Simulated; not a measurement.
Consider Na2S in the anti-fluorite structure (space group Fm-3m, No. 225).

Space group Fm-3m (No. 225); a = b = c = 6.5679 Å, α = β = γ = 90.00°

```
atom  site  symmetry       x       y       z
----  ----  --------  ------  ------  ------
Na      8c      -43m  0.2500  0.2500  0.2500
S       4a      m-3m  0.0000  0.0000  0.0000
```
(The calculation used a cell of 3 atoms; values per cell refer to that cell.)

Computed with PBE, no spin-orbit coupling.

Strains are applied to the cell and any free atomic positions relax.

One change was made to it. Results:

| quantity | base | after |
|---|---|---|
| pressure | 0.00 GPa | 1.41 GPa |
| valley order (the lowest conduction-band minima on the path, energy above the VBM, named in the base's zone) | Γ 2.45 eV; X along ⟨100⟩ 3.84 eV | Γ 2.60 eV; X along ⟨100⟩ 3.86 eV |
| width of the top valence band | 0.57 eV | 0.60 eV |

Task: Which change produced these results?
A. isotropic strain −2.50 %
B. isotropic strain −1.50 %
C. isotropic strain −2.00 %
D. isotropic strain −1.00 %

Result: B, isotropic strain −1.50 %. For comparison, the valley order in the other runs: isotropic strain −2.50 % gives Γ 2.70 eV; X along ⟨100⟩ 3.87 eV; isotropic strain −2.00 % gives Γ 2.65 eV; X along ⟨100⟩ 3.87 eV; isotropic strain −1.00 % gives Γ 2.55 eV; X along ⟨100⟩ 3.85 eV.

Whether these cells are dynamically stable was not tested.
